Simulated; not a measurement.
Effect of Si on a Se site (antisite), symmetric start on SiSe2

Consider a 12-atom supercell (edges 8.885, 7.175 and 7.175 Å) of SiSe₂ (space group Ibam, No. 72; conventional cell a = 6.615 Å, b = 11.269 Å, c = 5.933 Å; made of chains) at its relaxed geometry.

One thing is altered: a neutral Si on a Se site (antisite), symmetric start, atoms relaxed at fixed cell.

The values are results of PBE (PAW; 420 eV plane waves; without spin-orbit coupling), not measurements. Settings: 3×4×4 k-points, 0.01 eV Fermi–Dirac smearing.

The pressure hardly moves (0.0 GPa in the perfect cell, -0.1 GPa with the defect) and the energy gained by relaxation is 0.14 eV. The largest displacement of a host atom from its site in the perfect cell is 0.07 Å and the shift of the substituted atom off its lattice site comes out as 0.17 Å.

The cell is small, so the values are those of an ordered compound at a high defect concentration; dilute-limit values will differ. The defect was relaxed only from the undisplaced lattice site, in a cell without symmetry (P1); other starts may reach a lower geometry. Starting moments died away, wholly or in part, for Si on a Se site (antisite); another magnetic solution may exist. No dispersion term is included, though the crystal is made of layers, chains or molecules, so its spacings can come out too wide. The defect cell is spin-polarised and ends with 0.0 μB.
